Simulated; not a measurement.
Sc: thickness series

The parent structure is Sc in the fcc (Cu type) structure (space group Fm-3m, No. 225).

```
CELL_PARAMETERS angstrom
      0.00000     2.27638     2.27638
      2.27638     0.00000     2.27638
      2.27638     2.27638     0.00000
ATOMIC_POSITIONS crystal
  Sc 0.00000 0.00000 0.00000
```

Cartesian axes are those of the cell as printed.

Free-standing slabs (1 atom(s) a layer) normal to [111] with 15 Å of vacuum; in-plane cell held at bulk.

Computed with PBEsol (plane waves to 420 eV, PAW, no spin-orbit coupling).

Notes on the quantities. excess energy per area of both faces: slab less bulk energy over the cell's area: twice a surface energy; uncertain by up to 0.1 J/m²; layer's space group: with vacuum.

| variant | shortest interatomic distance | excess energy per area of both faces | thickness between the outermost nuclei | layer's space group |
|---|---|---|---|---|
| base | 3.219 Å | – | – | – |
| 1 layer | 3.219 Å | – | – | P6/mmm (No. 191) |
| 2 layers | ? | ? | 2.38 Å | P-3m1 (No. 164) |
| 3 layers | 3.151 Å | 2.64 J/m² | 5.09 Å | P-3m1 (No. 164) |
| 4 layers | ? | 2.6 J/m² | 7.72 Å | P-3m1 (No. 164) |
| 5 layers | 3.126 Å | 2.6 J/m² | 10.34 Å | P-3m1 (No. 164) |
| 6 layers | 3.128 Å | 2.6 J/m² | 12.97 Å | P-3m1 (No. 164) |
| 7 layers | 3.128 Å | 2.6 J/m² | 15.60 Å | P-3m1 (No. 164) |

Q: Some entries are withheld; estimate them.

A: 
- 2 layers, shortest interatomic distance: 3.018 Å
- 2 layers, excess energy per area of both faces: 2.52 J/m²
- 4 layers, shortest interatomic distance: 3.133 Å

Slab and bulk use different k-meshes, which limits the precision of the excess energy. Stability against distortions was not tested. The final runs are not spin-polarised. This is not the structure that Sc has at room temperature and ambient pressure.

The program is an electronic-structure code.
